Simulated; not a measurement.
## AlV2C with two functionals, uniaxial strain ε_xx = −4.27 %

The parent structure is AlV₂C (space group P6_3/mmc, No. 194; a = 2.905 Å, c = 13.135 Å). Axes: x lies along a and z along c of the hexagonal cell.

(Cell as relaxed with PBE.)

Levels (PAW): PBE (420 eV, without spin-orbit coupling); r2SCAN (500 eV, no spin-orbit coupling).

Each level relaxes its own structure.

| base | PBE | r2SCAN |
|---|---|---|
| volume per atom | 12.00 Å³ | 11.82 Å³ |
| lattice parameter a | 2.905 Å | 2.885 Å |
| band gap | zero | zero |

Perturbation: the cell is compressed by 4.27 % along x with no lateral relaxation; the atoms relax in the strained cell.

| quantity | PBE | r2SCAN |
|---|---|---|
| energy relative to the base (free energy F) | +25 meV/atom | +26 meV/atom |
| pressure (mean of the normal stresses, compression positive) | 8.3 GPa | 9.0 GPa |
| band gap | zero | zero |
| shortest interatomic distance | 1.989 Å | 1.981 Å |
| largest internal atomic displacement | 0.048 Å | 0.050 Å |

PBE's energy relative to the base lies 1.2 meV/atom below r2SCAN's; PBE's pressure lies 0.7 GPa below r2SCAN's; PBE's shortest interatomic distance lies 0.0072 Å above r2SCAN's (0.4 %); the two agree on the band gap. Neither level is exact; r2SCAN is the comparison here, not a measurement.

Without a gap, meshes like the base's 18×18×4 leave anisotropic stresses uncertain by several tenths of a GPa, and small strain energies with them. No phonon test of stability was made. Starting moments died away, wholly or in part, for the base; another magnetic solution may exist. The final runs are not spin-polarised.
